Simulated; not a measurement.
Defect: N-vacancy pair (N on one host C site, one C site vacant) in 3C silicon carbide, charge state -1. The step: the N atom itself jumps into the vacancy (N-vacancy distance between ideal sites 3.10 Å throughout) (strongly reconstructed ends); the atom moves 3.44 Å along (0.00, 0.56, -0.56) of the unit cell; the moving atom starts with neighbours 3 Si at 1.81 Å and ends with 3 Si at 1.81 Å. A PBE band (plane-wave PAW, a 2×2×2 k-point mesh shifted by half a step, 64 host sites, 47 SCF runs with any check of the saddle's order, static, no finite-size correction) gives a forward barrier of 3.10 eV. The saddle point's order was not checked, and it lies on a symmetry element of the cell, where a band can be held. The charge state is imposed; whether it is stable for some Fermi level was not computed. Forms of the defect that were not tried may lie lower.

Single points at the band's start and saddle point can refine it. Rough cost of one point, in units of the band's mean SCF on the same machine:

```tsv
Level	Cost of one point
PBE, a 3×3×3 k-point mesh shifted by half a step	about 2
r2SCAN at 500 eV, a 2×2×2 k-point mesh shifted by half a step	under 2
```

Task: Which of these move the barrier by more than 0.1 eV, and how far does each move it?

Result: PBE, a 3×3×3 k-point mesh shifted by half a step: +0.03 eV; r2SCAN at 500 eV, a 2×2×2 k-point mesh shifted by half a step: +0.43 eV. Each functional is compared with PBE at the same k-points.

The program is a first-principles code.
